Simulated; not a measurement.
Functionals compared on the (111) surface of rock-salt VN (a high-symmetry phase, unstable at 0 K and held by its symmetry) in its 1x1 cell (cut with top plane N, bottom plane N), outermost plane spacing 1.19 Å in the ideal cut (one of several cuts of this face), with 1 N a cell over the bulk's ratio, in the program (plane waves, PAW). The structure was relaxed with PBE; the other rows are single points on it. Cutoff 420 eV (500 eV for r2SCAN).

Slab: 9 atoms, N5V4, 9.5 Å thick at the start (thin: gaps and levels are the slab's own); k 15x15x1, smearing 0.1 eV, dipole-corrected; all atoms relaxed; held to the start's symmetry, so lower structures may exist; no spin, no spin-orbit, no U. These notes are the PBE run's.

```json
[
 {"functional": "PBE", "work function of the top face (eV)": "5.96", "rough cost of the single point": "–"},
 {"functional": "LDA", "work function of the top face (eV)": "6.32", "rough cost of the single point": "roughly 19 core-seconds"},
 {"functional": "PBEsol", "work function of the top face (eV)": "6.04", "rough cost of the single point": "very roughly 22 core-seconds"},
 {"functional": "RPBE", "work function of the top face (eV)": "___", "rough cost of the single point": "about 17 core-seconds (a rough figure)"},
 {"functional": "r2SCAN", "work function of the top face (eV)": "6.09", "rough cost of the single point": "very roughly 50 core-seconds"}
]
```

Q: Fill in the missing entries.

A: 
- RPBE, work function of the top face (eV): 5.81

The program is an electronic-structure code.
